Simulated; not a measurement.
## A constructed model of the (111) surface of germanium, (√3x√3)R30° Al adatom at T4 (bottom of the slab: 3 H on 3 bottom sites)

These are PBE (plane waves to 420 eV, PAW) values and carry that method's errors.

Set-up: 28 atoms, 14.1 Å thick at the start with caps and adatoms; mesh 5x5x1; 0.025 eV smearing; dipole correction on; 6 atoms held, the rest relaxed; held to the start's symmetry, so lower structures may exist; no spin (no spin-polarised run to compare), no spin-orbit, no U. The slab shows no gap on its mesh. In PBE it is, or lies within 0.01 eV a 1x1 cell of, the lowest of the 2 structures of its composition computed so far; subsurface sites and larger cells were not tried.

```json
{
 "work_function_of_the_top_face": "4.11 eV",
 "cost": "very roughly 10 core-minutes"
}
```
